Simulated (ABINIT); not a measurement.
# How far to go with the k-point mesh: GaP (R3m, 2 atoms in the cell)

```yaml
crystal:
  lattice:
    - [0.00000, 2.73318, 2.73318]
    - [2.73318, 0.00000, 2.73318]
    - [2.73318, 2.73318, 0.00000]
  atoms:
    - { symbol: Ga, position: [0.00528, 0.00528, 0.00528] }
    - { symbol: P, position: [0.25000, 0.25000, 0.25000] }
```

Computed with PBE, PAW (JTH v2.0 PBE PAW) (plane waves; ABINIT 10.0.3).

Base settings: pseudos = [Ga.GGA_PBE-JTH.xml, P.GGA_PBE-JTH.xml]; ecut = 21 Ha; pawecutdg = 42 Ha; pawxcdev = 0; occopt = 3; tsmear = 0.02 eV; ngkpt = 4 4 4; nshiftk = 1; shiftk = 0 0 0; potentials = JTH v2.0 PBE PAW.

The second cell is the first with its lattice scaled by 0.98.

Only quantities that move along the ladder and can be compared are tabulated.

The count of work is k-points × plane waves × bands × iterations; it is no time. 

The starting cell has typed, rounded lattice constants, without a prior relaxation at this level. Its lattice was rescaled by up to half a per cent. One atom was moved a little off its site on purpose.

```csv
ngkpt,free energy less the last step's (meV/atom),energy of the compressed cell less the first (meV/atom),pressure (GPa),largest difference of a force vector from the last step's (eV/Å),gap on the mesh (eV),count of work / last
2 2 2,1109.00,90.64,8.66,0.050,1.359,0.0017
3 3 3,250.03,48.10,3.42,0.020,1.614,0.0054
4 4 4,70.78,38.89,2.30,0.008,1.508,0.012
5 5 5,22.80,36.33,2.00,0.003,1.512,0.018
6 6 6,8.07,35.59,1.92,0.001,1.524,0.032
7 7 7,3.07,35.40,1.90,0.001,1.505,0.037
8 8 8,1.23,35.36,1.90,0.000,1.526,0.059
9 9 9,0.52,35.36,1.90,0.000,1.511,0.078
10 10 10,0.22,35.36,1.90,0.000,1.522,0.11
11 11 11,0.10,35.36,1.90,0.000,1.518,0.13
12 12 12,0.05,35.37,1.90,0.000,1.510,0.18
13 13 13,0.02,35.37,1.90,0.000,1.524,0.20
15 15 15,0.01,35.37,1.90,0.000,1.523,0.30
18 18 18,0.00,35.37,1.90,0.000,1.512,0.50
23 23 23,0.00,35.37,1.90,0.000,1.508,1.0
```

Coarsest ngkpt that holds the forces within 0.01 eV/Å of the last step, with all finer ones: 4 4 4, at 0.012 of the last step's count of work; the step before is off by 0.020 eV/Å.

Coarsest ngkpt that holds the energy of the compressed cell less the first within 0.2 meV/atom of the last step, with all finer ones: 7 7 7, at 0.037 of the last step's count of work; the step before is off by 0.22 meV/atom.

The energy difference between the two cells stays within 1 meV/atom of the last step's from 5 5 5 on, the total only from 9 9 9 on: much of the error is common to both cells and cancels.

The gap on the mesh jumps up and down from mesh to mesh; it is no smooth measure of convergence.
